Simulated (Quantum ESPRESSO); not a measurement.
A working Quantum ESPRESSO input for a (100) slab of Li (cut from a parent of space group no. 229; 6 atoms in the cell) (DFT, PBE, plane waves, GBRV 1.5 ultrasoft (PBE) pseudopotentials):

```fortran
&CONTROL
  calculation = 'scf'
  prefix = 'li'
  outdir = './work'
  pseudo_dir = './'
  tprnfor = .true.
  tstress = .true.
/
&SYSTEM
  ibrav = 0
  nat = 6
  ntyp = 1
  ecutwfc = 40
  ecutrho = 200
  occupations = 'smearing'
  smearing = 'methfessel-paxton'
  degauss = 0.0073499
/
&ELECTRONS
  conv_thr = 1e-10
  mixing_beta = 0.2
  mixing_mode = 'local-TF'
/
ATOMIC_SPECIES
Li     6.9400  li_pbe_v1.4.uspp.F.UPF
ATOMIC_POSITIONS {crystal}
Li   -0.028946000    0.004966000    0.396552000
Li    0.511705000    0.490238000    0.325560000
Li    0.015448000    0.002957000    0.534806000
Li    0.508900000    0.500682000    0.465936000
Li   -0.003304000    0.002309000    0.672279000
Li    0.496197000    0.498848000    0.604867000
K_POINTS {automatic}
8 8 1  0 0 0
CELL_PARAMETERS {bohr}
   6.499353958     0.000000000     0.000000000
   0.000000000     6.499353958     0.000000000
   0.000000000     0.000000000    46.484050131
```

The run converged in 25 iterations: free energy E − TS -1180.7083 eV; Fermi level (on the code's own zero) -1.29 eV; pressure averaged over the cell with its vacuum -0.18 GPa; largest force (vector length) 0.188 eV/Å. Each of these slips is then made, one at a time:

(1)
```diff
-  ecutrho = 200
```

(2)
```diff
-Li    0.496197000    0.498848000    0.604867000
+Li1    0.496197000    0.498848000    0.604867000
```

(3)
```diff
-  ntyp = 1
+  ntyp = 2
```

Problem. What happens in each case?

Solution. 
(1) Without `ecutrho` the density cutoff falls back to the code's default, which is lower than the 200 Ry set here; for this slab that does little harm. The run converged in 23 iterations, and against the sound input the free energy hardly moves (within 1 meV/atom) and the largest force moves little (0.188 to 0.190 eV/Å). The full log also holds: “c_bands:  1 eigenvalues not converged”.

(2) An atom label that is not in the list of species. The program stopped before any SCF iteration.
```
Error in routine read_cards (6):
species Li1 in ATOMIC_POSITIONS is nonexistent
```

(3) A species count that does not match the list of species. The program stopped before any SCF iteration.
```
Error in routine  card_atomic_species (5010):
cannot read atomic specie from: ATOMIC_POSITIONS {crystal}
```

The starting cell comes from a database of computed structures (which also holds hypothetical and non-ambient phases and stackings), without a prior relaxation at this level. The slab is cut from that crystal, and its faces are unrelaxed. Its atoms were displaced at random.

Left out of this page: 4 runs of the series outside the window shown, repeating another row's setting, or not comparable.
